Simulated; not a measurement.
# By hand: formation energy of the neutral V_C in ScC (rock salt, Fm-3m)

Consider the formation energy of the neutral V_C in ScC (rock salt, Fm-3m). Reaction: 8 ScC (rock salt) → cell A + C (graphite).

A: a supercell of 16 sites of ScC (rock salt, Fm-3m) with one empty C site amid 6 Sc; the host is a cell whose start was taken from, or built on, an entry of a structure database, and that this text hasn't matched to a measured one; spin state with PBE: run without spin.

Setting: static, neutral cells (PAW) whose structures rest at the PBE+D3(BJ) level. The program runs with its PAW set soft_1. Other levels take these structures. The lattices are those relaxed with PBE+D3(BJ), so at other levels the solids can be strained. A dispersion term (D3(BJ), or D4 for r2SCAN) was computed beside these levels and is taken off wherever the name lacks it. Space groups of crystals are read within 0.01 Å. The cell is small for its defects, so this is an ordered compound on the host's lattice rather than an isolated defect. The value holds for the reservoirs listed; other chemical potentials shift it. Cell A has symmetry Fm-3m within 0.02 Å and got no random move, so less symmetric positions, which may lie lower, weren't tried.

Total energies of the cells in eV, at zero smearing width. They compare only within one column; the weights balance every element.

```json
[
 {"cell": "A: ScC:V_C", "atoms": "15", "weight": "+1", "PBE": "-18847.20804"},
 {"cell": "C (graphite)", "atoms": "4", "weight": "+1/4", "PBE": "-1003.71747"},
 {"cell": "ScC (rock salt)", "atoms": "16", "weight": "−1", "PBE": "-19096.29147"}
]
```

PBE: (-18847.20804) + 1/4 × (-1003.71747) − (-19096.29147) = -1.846 eV.

What follows from the PBE value: The value above is the C-rich limit, with C (graphite) as reservoir. The host forms with -0.15 eV/atom at this level, so before it gives way to its other element Δμ(C) can go down to -0.15 × 2 = -0.30 eV (against the two elements alone). The negative formation energy shows that the full host is itself unstable to giving off graphite and forming cell A's ordered compound Sc8C7, so no part of this range is truly stable and both limits are formal. The defect releases 1 C, so the C-poor limit is -1.85 + 1 × (-0.30) = -2.15 eV.
